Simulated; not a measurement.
Consider this model of amorphous titania (Ti36O72).

```xyz
108
Lattice="10.7293 0.0975 0.2186 0.0975 10.8935 0.0242 0.2186 0.0242 10.9301" Properties=species:S:1:pos:R:3 pbc="T T T"
Ti     1.0211     0.4960     0.2030
Ti     2.8229     6.6632     3.8621
Ti     3.1190     3.6177     7.1206
Ti     0.4287     6.3479     0.3854
Ti    10.0673     7.0214     4.0890
Ti     4.7662     7.1591     6.5239
Ti     7.9772     7.2858     0.2841
Ti     5.0520     6.9667     1.4032
Ti     2.5001     8.3433     9.0663
Ti     7.0973     1.4539     1.4550
Ti     0.3023     4.1416     5.2118
Ti     2.6413     9.3988     2.0848
Ti     2.0387     3.6477     2.0870
Ti     1.0900     3.6245     9.9977
Ti     8.6611    10.4584     9.8642
Ti    10.1159     2.1135     2.7470
Ti     9.8095     9.6502     1.4333
Ti    10.3776     9.5171     7.1634
Ti     1.1441     6.8257     6.4178
Ti    10.5269     1.8442     8.0251
Ti     7.7910     5.4313     5.5147
Ti     7.3959     0.4822     6.9758
Ti     4.1496     1.1738     2.1263
Ti     2.6942     1.6790     5.0076
Ti     7.2612     4.3750     2.0672
Ti     8.7052    10.5199     4.1427
Ti     2.4727     0.2929     8.2481
Ti     6.4021     3.8641     7.9825
Ti     5.1515     9.7517     8.3552
Ti     5.2635    10.3731     4.7986
Ti     6.0701     2.7515     4.9841
Ti     5.9256     1.3347     9.6818
Ti     6.3438     7.7493     3.9775
Ti     4.8400     4.0633     0.2850
Ti     9.3292     5.2580     8.6690
Ti     5.0729     6.8454     9.3084
O      0.3094     5.3368     7.0093
O      2.1335     8.2886     3.4967
O      1.2753     1.6130     9.3741
O      8.0850     7.0622     4.2877
O      3.0384     6.6141     5.7591
O      2.1857     3.7512     5.5339
O      5.3052     3.1791     9.5237
O      5.8259     1.8238     2.9127
O      6.5566     1.8953     7.8846
O      1.0147     9.3174     1.1815
O      0.9875     6.0384     4.6205
O     10.3110     3.4223     9.0415
O      4.3866     5.7777    10.6884
O      6.8315    10.4911     8.9416
O      8.1079     0.1091     2.2055
O      7.9905     9.2963     0.2562
O     10.7119     5.4296    10.1646
O      2.7273     1.8395     7.0757
O     10.6740     0.5189     2.0264
O      1.8686     0.2669     4.8180
O      3.6715     8.1945     1.2686
O      6.5659     3.3138     0.7022
O      7.2527     3.7391     6.2554
O      5.9072    10.4427     6.6389
O      6.0443     6.3588     5.4816
O     10.7286     6.5679     2.5468
O      8.4880     5.9120     7.0593
O      9.3094     9.2520     8.5211
O     10.2739    10.7845    10.7414
O      6.5989     7.7622     2.1486
O      2.6629     0.3090     1.1271
O      8.6508     6.6917     9.6031
O      7.1806     1.2978     5.2847
O      9.5868     1.1847     4.1924
O      0.5342     3.3105     3.3646
O      2.0478    10.1211     9.7157
O      7.7383     1.2060    10.5334
O      2.7081     5.1226     2.8320
O      4.6283     6.9441     3.3676
O      9.4999     5.1065     4.7011
O     10.5195     2.8018     6.4312
O      1.0913     8.2016     7.7129
O      1.8530     7.3427    10.4006
O      4.3467     8.6855     9.6828
O      3.4746     6.9480     8.1407
O      0.7820     2.4367     0.7755
O      0.6774     0.0246     7.3414
O      9.6430     9.1315     3.3645
O      5.3119     0.9205     0.6192
O      4.2088    10.4136     3.0932
O      8.2012     5.7203     1.3508
O      8.8834    10.2326     6.0345
O      2.9407     2.2392     3.1584
O      8.5045     2.7943     2.1035
O      4.3132     0.5674     9.0502
O      6.3403     7.3118    10.6880
O      5.5049     5.1512     1.7668
O     10.5387     8.0508     5.8424
O      6.8148     4.1525     3.9145
O      3.5906     3.0193     0.9964
O      1.4758     4.7551     0.6075
O      5.8260     8.0576     7.7570
O      3.3773     9.7247     7.4994
O      6.8381     9.6658     4.1255
O      8.9647     0.9855     8.1502
O      5.5462     5.5477     8.0476
O      4.8250     8.6143     5.2401
O      4.5648     1.2925     5.0836
O      9.8076     7.8621     0.7036
O      2.4401     4.0110     8.8114
O      7.8619     4.2006     8.9634
O      4.8140     3.5320     6.4120
```

Method: PBE, scalar-relativistic without spin-orbit coupling (plane waves to 420 eV, PAW).

It comes from a melt-quench run on a machine-learned potential (CHGNet), relaxed afterwards by DFT. O atoms were pushed apart under 1.9 Å during the dynamics, to hinder bonds among them. The hot cell started wider than the set density and was brought back towards it in steps. It is the lowest in DFT energy of 4 quenches. It is a model cell: composition and starting density were chosen by hand, and all elements were melted together. No dispersion term was used. A short ab initio anneal came between quench and relaxation. Its density started from a set value of 3.74 and ended at 3.74 g/cm³. The simulated quench (nominally 99 K/ps over its main leg) is rapid and tends to freeze in more defects than a deposited or slowly cooled glass has. Values belong to this one cell and scatter from quench to quench. The volume was held where the preparation left it and the shape relaxed, at a PBE pressure of 2.3 GPa. Stress components on the final sampling reach 2.3 GPa.

Bonds are counted up to Ti-Ti 3.12 Å, Ti-O 2.52 Å, O-O 1.58 Å. Two cations that share two anions don't count as bonded, nor two that share one unless they lie closer than Ti-Ti 3.04 Å.

### Question
Give the coordination numbers, mean bond lengths and angles.

### Answer

```json
{
  "Mean coordination of Ti by anions": "5.69 (1 with 4, 11 with 5, 22 with 6, 2 with 7)",
  "Mean coordination of O": "2.85 (1 with 1, 13 with 2, 54 with 3, 4 with 4)",
  "Mean Ti-O bond": "1.974 Å (spread 0.132 Å, 205 counted)",
  "Bond angle at Ti": "mean 104.2°, spread 28.3°",
  "Bond angle at O": "mean 116.9°, spread 19.3°"
}
```

### Question
List the pairs of like atoms that count as bonded by the rules above.

### Answer
There are none by these rules.
